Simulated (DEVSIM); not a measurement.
Structure: W/Ta2O5/p-Si capacitor, at 300 K.

| layer (left to right) | material | thickness (nm) | Na (cm⁻³) |
|---|---|---|---|
| 1 | Ta2O5 | 11.0 | - |
| 2 | Si | 5200 | 1.2e16 |

Metal gate on the left, work function 4.6 eV. Fixed charge at the semiconductor interface 9.5e11 cm⁻² (in units of +e); interface traps 1e10 cm⁻² eV⁻¹, uniform in energy, neutral level at 0.7 of the gap above the valence band.

This is a model device: material constants are rounded textbook-type values typed into the input, and sizes, dopings and lifetimes were drawn at random. Values at 300 K.

| parameter | Ta2O5 | Si |
|---|---|---|
| gap (eV) | 4.4 | 1.124 |
| affinity (eV) | 3.3 | 4.05 |
| permittivity | 24 | 11.7 |
| Nc (cm⁻³) | - | 2.86e19 |
| Nv (cm⁻³) | - | 3.1e19 |

Model (solved in DEVSIM): 1D Poisson equation in equilibrium, Boltzmann statistics, complete ionisation; no quantum confinement or tunnelling. Metal contacts follow the ideal Schottky-Mott rule: no Fermi-level pinning, no interface dipoles.

### Question
Tabulate band edges, carrier densities and field at 0.0 V on the gate.

### Answer
Energies count from the Fermi level of the right contact; mesh points crowd at the junctions.

| x (μm) | Ec (eV) | Ev (eV) | n (cm⁻³) | p (cm⁻³) | field (V/cm) |
|---|---|---|---|---|---|
| 0.000 | 1.300 | -3.100 | < 1e2 | < 1e2 | -53000 |
| 0.001401 | 1.293 | -3.107 | < 1e2 | < 1e2 | -53000 |
| 0.004127 | 1.278 | -3.122 | < 1e2 | < 1e2 | -53000 |
| 0.007921 | 1.258 | -3.142 | < 1e2 | < 1e2 | -53000 |
| 0.01059 | 1.244 | -3.156 | < 1e2 | < 1e2 | -53000 |
| 0.01177 | 0.495 | -0.629 | 1.4e11 | 8.3e8 | 39000 |
| 0.01434 | 0.505 | -0.619 | 9.5e10 | 1.2e9 | 38000 |
| 0.02361 | 0.539 | -0.585 | 2.5e10 | 4.6e9 | 36000 |
| 0.04197 | 0.603 | -0.521 | 2.1e9 | 5.4e10 | 33000 |
| 0.08479 | 0.727 | -0.397 | 1.8e7 | 6.6e12 | 25000 |
| 0.1847 | 0.886 | -0.238 | 37000 | 3.1e15 | 7600 |
| 0.5448 | 0.921 | -0.203 | 9700 | 1.2e16 | ≈ 0 |
| 1.258 | 0.921 | -0.203 | 9700 | 1.2e16 | ≈ 0 |
| 2.862 | 0.921 | -0.203 | 9700 | 1.2e16 | ≈ 0 |
| 4.470 | 0.921 | -0.203 | 9700 | 1.2e16 | ≈ 0 |
| 4.894 | 0.921 | -0.203 | 9700 | 1.2e16 | ≈ 0 |
| 5.076 | 0.921 | -0.203 | 9700 | 1.2e16 | ≈ 0 |
| 5.154 | 0.921 | -0.203 | 9700 | 1.2e16 | ≈ 0 |
| 5.193 | 0.921 | -0.203 | 9700 | 1.2e16 | ≈ 0 |
| 5.204 | 0.921 | -0.203 | 9700 | 1.2e16 | ≈ 0 |
| 5.209 | 0.921 | -0.203 | 9700 | 1.2e16 | ≈ 0 |
| 5.211 | 0.921 | -0.203 | 9700 | 1.2e16 | ≈ 0 |
